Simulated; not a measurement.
## AlN: uniaxial strain ε_zz = −3.17 %

Base system: AlN in the wurtzite structure (space group P6_3mc, No. 186; a = 3.107 Å, c = 4.978 Å). Axes: x lies along a and z along c of the hexagonal cell.

Perturbation: uniaxial strain ε_zz = −3.17 %, all other strain components held at zero; the atoms relax in the strained cell.

Method: r2SCAN, PAW, cutoff 500 eV, no SOC, earlier PAW set. Γ-centred 12×12×7 mesh, Fermi–Dirac width 0.05 eV.

The volume per atom shrinks by 0.33 Å³, from 10.40 Å³ to 10.07 Å³ and the space group is still P6_3mc (No. 186). The energy grows by 12 meV/atom and the band gap grows by 0.09 eV to 4.96 eV. The gap character remains direct at Γ and the width of the top valence band goes up by 0.24 eV to 2.65 eV. The electron mass (principal values) goes from 0.30, 0.31, 0.31 mₑ (at Γ) to 0.32 mₑ (at Γ) and the valence-band top at Γ (three highest levels, from the VBM) changes from 0.00, -0.22, -0.22 eV to 0.00, -0.53, -0.53 eV. The largest internal atomic displacement amounts to 0.017 Å and the stress (xx, yy, zz, yz, xz, xy; compression positive) amounts to (3.98, 3.98, 11.97, 0.00, 0.00, 0.00) GPa.

Masses are band curvatures over ±0.01 Å⁻¹ around the edge. One number stands for values within 4 % of each other. Stability against distortions was not tested.
